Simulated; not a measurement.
The starting structures come from a database of crystals and need not be the phases stable at ambient conditions.

**Evanescent states of Zr(MoO$_{4}$)$_{2}$ (P-3m1, not sure to be the ambient phase, 11 atoms a cell, 16.3 Å³ an atom, -2 GPa at this level) along the normal of (111)**

All values below come from PBEsol (plane waves, PAW).

The gap is the functional's own, uncorrected, and κ follows it; spin-orbit coupling is left out.

Energies count from the valence-band top; κ is the least over a 4×4 mesh across the current.

```
E (eV)  κ (1/Å)  where
------  -------  -----
0.07      0.208  off Γ
0.23      0.290      Γ
0.38      0.335      Γ
0.53      0.368      Γ
0.68      0.389      Γ
0.82      0.394      Γ
0.97      0.393      Γ
1.12      0.390      Γ
1.27      0.385      Γ
1.43      0.380      Γ
1.57      0.372      Γ
1.73      0.363      Γ
1.88      0.352      Γ
2.02      0.339      Γ
2.17      0.323      Γ
2.33      0.304      Γ
2.48      0.281      Γ
2.62      0.252      Γ
2.77      0.215      Γ
2.92      0.164      Γ
3.08      0.074      Γ
```

Question: How thick must the barrier be to attenuate the transmission by 10^8 when the electrodes' Fermi level lies at 1.57 eV, and what attenuation does that film give at 0.97 eV?

Answer: d = 8 ln 10 / (2 × 0.372) = 24.8 Å. At 0.97 eV it gives 8 × 0.393/0.372 = 8.5 decades.
